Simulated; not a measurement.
Base system: BAs in the zinc blende structure (space group F-43m, No. 216; a = 4.809 Å). Axes: x, y, z lie along the cube axes.

Level of theory: PBE/PAW, no SOC.

For the base:

- Band gap = 1.21 eV

Now apply this change: the cell is stretched by 2.00 % along z with no lateral relaxation, atoms relaxed at fixed cell.

### Question
Predict the new energy relative to the base.

### Answer
The energy grows by 4.6 meV/atom.

### Question
How does this affect the band gap?

### Answer
The band gap drops by 0.13 eV (1.21 eV → 1.08 eV).

The cells carry an imposed strain or load. Whether these cells are dynamically stable was not tested.
